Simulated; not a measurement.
The parent structure is BaF₂ (space group P6_3/mmc, No. 194; a = 4.358 Å, c = 5.996 Å; a cell from a computed database, its experimental status unchecked).

Levels (PAW): PBEsol (420 eV, no spin-orbit coupling); HSE06 (420 eV, no spin-orbit coupling).

Its gap is 5.98 eV with PBEsol and 8.12 eV with HSE06.

Modification: an isotropic linear strain of +2.92 %, atoms relaxed at fixed cell.

With PBEsol the gap becomes 5.75 eV.

If the HSE06 correction stayed the same, what would the HSE06 gap be, and what does the HSE06 run give?

A rigid correction of +2.14 eV gives 7.89 eV. The HSE06 run gives 7.89 eV, so the two effects roughly add.

Single points use the geometry relaxed with PBEsol. The hybrid gap comes from the SCF mesh plus the semilocal run's edge points and a few special points and is an upper bound. No phonon test of stability was made.
